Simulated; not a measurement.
# Convergence test for a sheet of PtSe₂ (3 atoms in the cell)

```xyz
3
Lattice="3.6882 0.0000 0.0000 -1.8441 3.1941 0.0000 0.0000 0.0000 16.9820" Properties=species:S:1:pos:R:3 pbc="T T T"
Pt     0.0000     0.0000     8.4910
Se     0.0000     2.1294     9.9820
Se     1.8441     1.0647     7.0000
```

Computed with PBE, PAW files (plane waves).

The starting cell was generated: these elements placed on a structure prototype, without a prior relaxation; it need not be a known phase or ordering of this composition. Its lattice was rescaled in the plane by a random factor within 2.5 % of one. Spin-orbit coupling is off. In the base run, forces exceed 1 eV/Å.

Held fixed: kpoints.mp_grid.grid = 7 7 1; hamiltonian.xc = pbe; hamiltonian.pseudopotentials = {kind: paw} (the program's default PAW files); scf.occupations.method = cold; scf.occupations.width = 0.1 eV.

ΔF is the free energy per atom less that of the last row (28.0).

The series runs over vacuum between outermost atoms (Å) = 3.0; 4.0; 5.0; 6.0; 8.0; 10.0; 12.0; 14.0; 15.0; 18.0; 22.0; 28.0.

**Question.** From which setting on does the energy stay within 0.5 meV/atom of the last one?

**Answer.** From vacuum between outermost atoms (Å) = 8.0 on; the one before it is off by 0.76 meV/atom.

**Question.** From which setting on does the gap on the mesh stay within 0.05 eV of the last one?

**Answer.** From vacuum between outermost atoms (Å) = 6.0 on; the one before it is off by 0.059 eV. The value it settles on is 1.02 eV at this level of theory and with the other settings as held.

| vacuum between outermost atoms (Å) | ΔF (meV/atom) | largest force (eV/Å) | gap on the mesh (eV) | plane waves | iterations |
|---|---|---|---|---|---|
| 3.0 | -17.0 | 1.326 | 0.334 | 1387 | 13 |
| 4.0 | -2.9 | 1.442 | 0.818 | 1595 | 10 |
| 5.0 | 0.68 | 1.476 | 0.957 | 1827 | 10 |
| 6.0 | 0.76 | 1.486 | 0.999 | 2071 | 9 |
| 8.0 | 0.16 | 1.491 | 1.014 | 2545 | 9 |
| 10.0 | 0.03 | 1.492 | 1.015 | 2971 | 9 |
| 12.0 | 0.02 | 1.492 | 1.015 | 3447 | 9 |
| 14.0 | 0.01 | 1.492 | 1.015 | 3885 | 9 |
| 15.0 | 0.00 | 1.492 | 1.015 | 4141 | 9 |
| 18.0 | 0.01 | 1.492 | 1.015 | 4835 | 8 |
| 22.0 | 0.02 | 1.492 | 1.015 | 5771 | 8 |
| 28.0 | 0.00 | 1.491 | 1.015 | 7111 | 9 |

Gaps are taken between levels on the mesh.

Keys are those of the program.
